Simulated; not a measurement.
Input:

```
GaAs
1.0
    0.00000     2.61444     2.61444
    2.61444     0.00000     2.61444
    2.61444     2.61444     0.00000
As Ga
1 1
Direct
  0.25000   0.25000   0.25000
  0.00000   0.00000   0.00000
```

No spin polarisation.

The values are results of r2SCAN (PAW; 500 eV plane waves; no spin-orbit coupling), not measurements. Settings: 10×10×10 k-points, 0.05 eV Fermi–Dirac smearing.

**Question.** Predict the band gap.

**Answer.** 1.23 eV.

**Question.** Estimate the width of the top valence band.

**Answer.** 4.75 eV.

**Question.** What is the computed gap character?

**Answer.** Indirect, from Γ to a point on the Γ–X line close to X (0.94 of the way).

Load acts through the strain it causes; cell and atoms are relaxed under it. Whether these cells are dynamically stable was not tested. Measured, GaAs leaves this structure (for a Cmcm phase) near 15 GPa (room temperature; as listed in arXiv:1906.07825). The cell was made from GaAs in the zinc blende structure (space group F-43m, No. 216) by this change: pressure 30 GPa.
